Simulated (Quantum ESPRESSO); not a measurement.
**Short convergence ladders for Ir (Fm-3m, 1 atom in the cell)**

```
Ir
1.0
   -1.91040     0.00000     1.91040
    0.00000     1.91040     1.91040
   -1.91040     1.91040     0.00000
Ir
1
Direct
  0.00000   0.00000   0.00000
```

Base method: PBE, PseudoDojo standard norm-conserving (PBE) pseudopotentials (plane waves; Quantum ESPRESSO).

Base settings: ecutwfc = 70 Ry; occupations = smearing; smearing = gauss; degauss = 0.0073499 Ry; potentials = {Ir: Ir.upf}; K_POINTS = automatic 15 15 15 0 0 0; conv_thr = 1e-11 Ry; mixing_beta = 0.7.

The count of work is k-points × plane waves × bands × iterations; it is no time. Core times come from one kind of shared machine, to one figure; runs under 30 s give none.

**The k-point mesh at a smearing width of 0.3 eV**

In this ladder: degauss = 0.02205 Ry.

Only quantities that move along the ladder and can be compared are tabulated.

| K_POINTS | free energy less the last step's (meV/atom) | pressure (GPa) | count of work / last |
|---|---|---|---|
| automatic 5 5 5 0 0 0 | 231.13 | 19.50 | 0.0087 |
| automatic 6 6 6 0 0 0 | 57.09 | 15.50 | 0.016 |
| automatic 8 8 8 0 0 0 | 61.38 | 16.13 | 0.025 |
| automatic 9 9 9 0 0 0 | -14.54 | 13.91 | 0.035 |
| automatic 11 11 11 0 0 0 | 17.51 | 15.05 | 0.049 |
| automatic 13 13 13 0 0 0 | 3.36 | 14.76 | 0.073 |
| automatic 16 16 16 0 0 0 | 3.94 | 14.75 | 0.13 |
| automatic 35 35 35 0 0 0 | 0.00 | 14.51 | 1.0 |

Coarsest K_POINTS that holds the free energy within 5 meV/atom: not settled: the last two steps still differ by 3.9 meV/atom, over half the tolerance, so the ladder does not show it.

State of the pressure at the end of the ladder: still drifting one way, by 0.25 GPa over the last two steps, so the last step is no safe reference.

**The width of Methfessel-Paxton smearing**

In this ladder: smearing = mp; K_POINTS = automatic 24 24 24 0 0 0.

Narrow widths need finer meshes than wide ones, so the last steps can hold mesh noise.

Only quantities that move along the ladder and can be compared are tabulated; pressure and forces are left out, as mesh noise rules them at narrow widths.

```tsv
degauss	free energy less the last step's (meV/atom)	core time / last (rough)
0.073499 Ry	6.07	0.9
0.036749 Ry	1.30	1
0.02205 Ry	-0.03	0.8
0.0147 Ry	-0.04	2
0.0073499 Ry	-0.15	1
0.0036749 Ry	0.00	1
```

Widest degauss that holds the free energy within 0.5 meV/atom of the last step, with all finer ones: 0.02205 Ry; the step before is off by 1.3 meV/atom.

**The number of bands**

The mesh stays at the base's, so the ladder's end is converged at best in this setting alone.

Only quantities that move along the ladder and can be compared are tabulated.

```csv
nbnd,free energy less the last step's (meV/atom),pressure (GPa),count of work / last
9,226.05,17.84,0.60
10,0.00,14.04,0.28
11,0.00,14.04,0.31
12,0.00,14.04,0.29
13,0.00,14.04,0.32
15,0.00,14.04,0.42
19,0.00,14.04,0.53
25,0.00,14.04,0.70
41,0.00,14.04,1.0
```

Coarsest nbnd that holds the free energy within 5 meV/atom of the last step, with all finer ones: 10, at 0.28 of the last step's count of work; the step before is off by 230 meV/atom.

Coarsest nbnd that holds the pressure within 1 GPa of the last step, with all finer ones: 10, at 0.28 of the last step's count of work; the step before is off by 3.8 GPa.

On the base run: the starting cell has typed, rounded lattice constants, without a prior relaxation at this level. Its lattice was rescaled by up to half a per cent. Spin polarisation is off. In the base run, with a pressure of about 14 GPa the cell is away from its equilibrium volume at this level.

Left out of this page: 2 runs of the series outside the window shown, repeating another row's setting, or not comparable.
